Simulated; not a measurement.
# What x(Zn) = 0.5, 6 atoms, R-3m does to hypothetical Fm-3m WGe2

Consider WGe$_{2}$ (space group Fm-3m, No. 225; a = 6.049 Å; a hypothetical phase, not in the database extracts checked).

The other end (x = 1) is Zn$_{2}$W (space group Fm-3m, No. 225; a hypothetical phase, not in the database extracts checked): 17.35 Å³/atom, gap zero; this end may not be an ambient phase.

Now apply this change: a fraction x = 0.5 of the Ge sites is given to Zn, ordered in a cell of 6 atoms (starting symmetry R-3m) and fully relaxed.

Calculations: PBEsol (PAW; 420 eV plane waves; without spin-orbit coupling), earlier PAW set. k-mesh 13×13×13 (Γ-centred); smearing 0.05 eV (Fermi–Dirac).

The volume per atom decreases by 1.94 Å³, from 18.44 Å³ to 16.50 Å³ and the density increases by 0.92 g/cm³, from 9.88 g/cm³ to 10.80 g/cm³. The shortest interatomic distance decreases by 0.1396 Å, from 2.619 Å to 2.480 Å and the band gap remains zero. The mixing energy amounts to -0.48 eV/atom (to 0.01 eV only: unlike meshes or grids) (against an end that may be hypothetical) and the deviation of the volume from the linear (Vegard-type) interpolation amounts to -7.8 %. Both ends were held in the cubic fluorite structure by symmetry, while the ordered cell relaxed far away from the fluorite arrangement. These two values therefore include a change of structure and are not those of mixing on a fluorite lattice.

Final structure:

```
CELL_PARAMETERS angstrom
      2.08738     1.20515     6.56078
     -2.08738     1.20515     6.56078
      0.00000    -2.41029     6.56078
ATOMIC_POSITIONS crystal
  W  0.78349 0.78349 0.78349
  W  0.21651 0.21651 0.21651
  Zn 0.35986 0.35986 0.35986
  Ge 0.91277 0.91277 0.91277
  Zn 0.64014 0.64014 0.64014
  Ge 0.08723 0.08723 0.08723
```

These are small ordered cells, not random alloys; other orderings at the same x differ. No phonon test of stability was made. The final runs are not spin-polarised. ZnWGe, WGe2 and Zn2W have a high density of states at the Fermi level and may be magnetic at this level.
